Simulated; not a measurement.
Start of a relaxation of zinc blende AlP, (111) cell, strained to GaAs (held in plane at the lattice of GaAs):

```yaml
crystal:
  lattice:
    - [4.06308, 0.00000, 0.00000]
    - [-2.03154, 3.51873, 0.00000]
    - [0.00000, 0.00000, 9.24351]
  atoms:
    - { symbol: Al, position: [0.00000, 0.00000, 0.00000] }
    - { symbol: P, position: [0.00000, 0.00000, 0.25000] }
    - { symbol: Al, position: [0.33333, 0.66667, 0.33333] }
    - { symbol: P, position: [0.33333, 0.66667, 0.58333] }
    - { symbol: Al, position: [0.66667, 0.33333, 0.66667] }
    - { symbol: P, position: [0.66667, 0.33333, 0.91667] }
```

The numbers are results of PBE (plane waves to 420 eV, PAW), not measurements. No spin–orbit coupling. Its k-point mesh 9×9×4, Fermi–Dirac width 0.01 eV.

Held fixed: cell quantities a, b, angles; free forces relaxed under 0.01 eV/Å.

What does it relax into, and how much energy is released?

The energy falls by 0.067 eV, and the end has space group R3m, which the start had and the run cannot lower.

```yaml
crystal:
  lattice:
    - [4.06308, 0.00000, 0.00000]
    - [-2.03154, 3.51873, 0.00000]
    - [0.00000, 0.00000, 9.34378]
  atoms:
    - { symbol: Al, position: [0.00000, 0.00000, 0.99725] }
    - { symbol: P, position: [0.00000, 0.00000, 0.25275] }
    - { symbol: Al, position: [0.33333, 0.66667, 0.33058] }
    - { symbol: P, position: [0.33333, 0.66667, 0.58608] }
    - { symbol: Al, position: [0.66667, 0.33333, 0.66392] }
    - { symbol: P, position: [0.66667, 0.33333, 0.91942] }
```
